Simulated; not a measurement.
Point defects in AlN

The parent structure is a 24-atom supercell of AlN in the wurtzite structure (space group P6_3mc, No. 186) at its relaxed geometry.

```xyz
24
Lattice="4.6704 -2.6965 -4.9832 3.1136 5.3929 0.0000 1.5568 -2.6965 4.9832" Properties=species:S:1:pos:R:3 pbc="T T T"
Al     4.6704    -0.8988    -0.0179
Al     3.1136     1.7976    -0.0179
Al     7.7840    -0.8988    -0.0179
Al     6.2272     1.7976    -0.0179
Al     1.5568    -0.8988    -0.0179
Al     6.2272    -3.5953    -0.0179
Al     6.2272    -1.7976    -2.5095
Al     4.6704     0.8988    -2.5095
Al     4.6704     0.8988     2.4737
Al     7.7840     0.8988    -2.5095
Al     3.1136    -1.7976    -2.5095
Al     3.1136    -1.7976     2.4737
N      4.6704    -0.8988    -3.0976
N      4.6704    -0.8988     1.8856
N      3.1136     1.7976     1.8856
N      6.2272     1.7976    -3.0976
N      6.2272     1.7976     1.8856
N      1.5568    -0.8988     1.8856
N      6.2272    -1.7976    -0.6060
N      4.6704     0.8988    -0.6060
N      3.1136     3.5953    -0.6060
N      7.7840     0.8988    -0.6060
N      3.1136    -1.7976    -0.6060
N      1.5568     0.8988    -0.6060
```

One neutral defect a cell, atoms relaxed at fixed cell.

All numbers come from PBEsol (PAW; 420 eV plane waves; no spin-orbit coupling), earlier PAW set.

```json
[
 {"case": "perfect supercell", "gap of the supercell": "4.10 eV", "total moment of the cell": "–", "largest displacement of a host atom from its site in the perfect cell": "–", "pressure": "0.0 GPa"},
 {"case": "H interstitial (started 1.83 Å from the nearest host atom)", "gap of the supercell": "0.10 eV", "total moment of the cell": "1.0 μB", "largest displacement of a host atom from its site in the perfect cell": "0.04 Å", "pressure": "[?]"},
 {"case": "Ga on a Al site, symmetric start", "gap of the supercell": "3.91 eV", "total moment of the cell": "0.0 μB", "largest displacement of a host atom from its site in the perfect cell": "0.05 Å", "pressure": "1.5 GPa"},
 {"case": "N interstitial (started 1.83 Å from the nearest host atom)", "gap of the supercell": "0.21 eV", "total moment of the cell": "3.0 μB", "largest displacement of a host atom from its site in the perfect cell": "0.11 Å", "pressure": "6.6 GPa"},
 {"case": "Al vacancy", "gap of the supercell": "0.07 eV", "total moment of the cell": "3.0 μB", "largest displacement of a host atom from its site in the perfect cell": "0.21 Å", "pressure": "2.9 GPa"},
 {"case": "Sb on a N site", "gap of the supercell": "[?]", "total moment of the cell": "0.0 μB", "largest displacement of a host atom from its site in the perfect cell": "0.76 Å", "pressure": "19.3 GPa"}
]
```

Task: Some entries are withheld; estimate them.

Result: 
- H interstitial (started 1.83 Å from the nearest host atom), pressure: 1.7 GPa
- Sb on a N site, gap of the supercell: 1.28 eV

The magnetic state is the one reached from the starting moments; the real material's order can differ, and small cells can't hold many antiferromagnetic ones. In so small a cell the defect repeats every few ångströms: this is an ordered compound, not a dilute defect. Ga started exactly on the Al site, in a supercell whose shape already breaks the site's symmetry; the other defects started slightly shaken. Each interstitial was relaxed from one starting position only, so another site or a bonded (split) arrangement may lie lower. With Sb present, leaving out spin-orbit coupling can change the band edges. Starting moments died away, wholly or in part, for Ga on a Al site and Sb on a N site; another magnetic solution may exist. In the cells with a moment, the gap can join edges of opposite spin (a spin-flip gap).
